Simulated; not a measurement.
A structure of WC-type WC(0001), W-ended-slab on graphene (a run towards one local minimum of the spacing) (layers strained to one cell) off equilibrium:

```
CELL_PARAMETERS angstrom
      4.93164     0.00000     0.00000
     -2.46582     4.27092     0.00000
      0.00000     0.00000    29.12000
ATOMIC_POSITIONS crystal
  C  0.16667 0.33333 0.30907
  C  0.16667 0.83333 0.30907
  C  0.66667 0.33333 0.30907
  C  0.66667 0.83333 0.30907
  C  0.33333 0.16667 0.30907
  C  0.33333 0.66667 0.30907
  C  0.83333 0.16667 0.30907
  C  0.83333 0.66667 0.30907
  W  0.00000 0.00000 0.39835
  W  0.33333 0.66667 0.39835
  W  0.66667 0.33333 0.39835
  C  0.00000 0.33333 0.44712
  C  0.33333 0.00000 0.44712
  C  0.66667 0.66667 0.44712
  W  0.00000 0.00000 0.49588
  W  0.33333 0.66667 0.49588
  W  0.66667 0.33333 0.49588
  C  0.00000 0.33333 0.54464
  C  0.33333 0.00000 0.54464
  C  0.66667 0.66667 0.54464
  W  0.00000 0.00000 0.59341
  W  0.33333 0.66667 0.59341
  W  0.66667 0.33333 0.59341
  C  0.00000 0.33333 0.64217
  C  0.33333 0.00000 0.64217
  C  0.66667 0.66667 0.64217
  W  0.00000 0.00000 0.69093
  W  0.33333 0.66667 0.69093
  W  0.66667 0.33333 0.69093
```

Calculation: PBE+D3(BJ) (plane waves to 420 eV, PAW). Spin–orbit coupling is left out. Its k-point mesh 9×9×1, Fermi–Dirac width 0.05 eV. A dipole correction is on.

**Question.** What forces act on the atoms (eV/Å, in the order given)?

**Answer.** 
| atom | Fx | Fy | Fz |
|---|---|---|---|
| C1 | 0.067 | -0.226 | -0.112 |
| C2 | -0.229 | 0.055 | -0.112 |
| C3 | 0.000 | 0.000 | 0.315 |
| C4 | 0.162 | 0.171 | -0.112 |
| C5 | -0.229 | -0.055 | -0.112 |
| C6 | 0.000 | 0.000 | 0.315 |
| C7 | 0.162 | -0.171 | -0.112 |
| C8 | 0.067 | 0.226 | -0.112 |
| W9 | 0.000 | 0.000 | 0.806 |
| W10 | 0.000 | 0.000 | 0.509 |
| W11 | 0.000 | 0.000 | 0.509 |
| C12 | -0.022 | 0.039 | -0.823 |
| C13 | 0.045 | 0.000 | -0.823 |
| C14 | -0.022 | -0.039 | -0.823 |
| W15 | 0.000 | 0.000 | -0.204 |
| W16 | 0.000 | 0.000 | 0.027 |
| W17 | 0.000 | 0.000 | 0.027 |
| C18 | 0.002 | -0.004 | -0.069 |
| C19 | -0.004 | 0.000 | -0.069 |
| C20 | 0.002 | 0.004 | -0.069 |
| W21 | 0.000 | 0.000 | 0.296 |
| W22 | 0.000 | 0.000 | 0.277 |
| W23 | 0.000 | 0.000 | 0.277 |
| C24 | 0.000 | 0.000 | 0.745 |
| C25 | 0.000 | 0.000 | 0.745 |
| C26 | 0.000 | 0.000 | 0.745 |
| W27 | 0.000 | 0.000 | -0.687 |
| W28 | 0.000 | 0.000 | -0.676 |
| W29 | 0.000 | 0.000 | -0.676 |
